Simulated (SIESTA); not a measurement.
# A short convergence ladder for ZnS (R3m, 2 atoms in the cell)

```yaml
crystal:
  lattice:
    - [0.00000, 2.71853, 2.71853]
    - [2.71853, 0.00000, 2.71853]
    - [2.71853, 2.71853, 0.00000]
  atoms:
    - { symbol: Zn, position: [0.00531, 0.00531, 0.00531] }
    - { symbol: S, position: [0.25000, 0.25000, 0.25000] }
```

Base method: GGA PBE, numerical atomic orbitals TZP, PseudoDojo PBE standard norm-conserving potentials (rewritten from UPF to PSML) (SIESTA 5.4.2).

Base settings: XC.functional = GGA; XC.authors = PBE; potentials = PseudoDojo PBE standard; PAO.BasisSize = TZP; PAO.EnergyShift = 0.005 Ry; MeshCutoff = 300 Ry; kgrid.MonkhorstPack = 6 6 6; OccupationFunction = FD; ElectronicTemperature = 232.09 K; MaxSCFIterations = 150.

**The width of Fermi-Dirac smearing**

The mesh stays at the base's, so the ladder's end is converged at best in this setting alone.

Only quantities that move along the ladder and can be compared are tabulated.

```tsv
ElectronicTemperature	free energy less the last step's (meV/atom)	pressure (GPa)	largest difference of a force vector from the last step's (eV/Å)	gap on the mesh (eV)
11604.5 K	-167.06	4.13	0.022	2.293
5802.26 K	-6.52	1.86	0.002	2.263
2320.9 K	-0.02	1.65	0.000	2.260
1160.45 K	0.00	1.64	0.000	2.260
```

Widest ElectronicTemperature that holds the pressure within 0.05 GPa of the last step, with all finer ones: 2320.9 K; the step before is off by 0.21 GPa.

Widest ElectronicTemperature that holds the free energy within 5 meV/atom of the last step, with all finer ones: 2320.9 K; the step before is off by 6.5 meV/atom.

Widest ElectronicTemperature that holds the gap on the mesh within 0.01 eV of the last step, with all finer ones: 5802.26 K; the step before is off by 0.032 eV.

On the base run: the starting cell has typed, rounded lattice constants, without a prior relaxation at this level. Its lattice was rescaled by up to half a per cent. One atom was moved a little off its site on purpose. Values carry the incompleteness of an atom-centred basis.
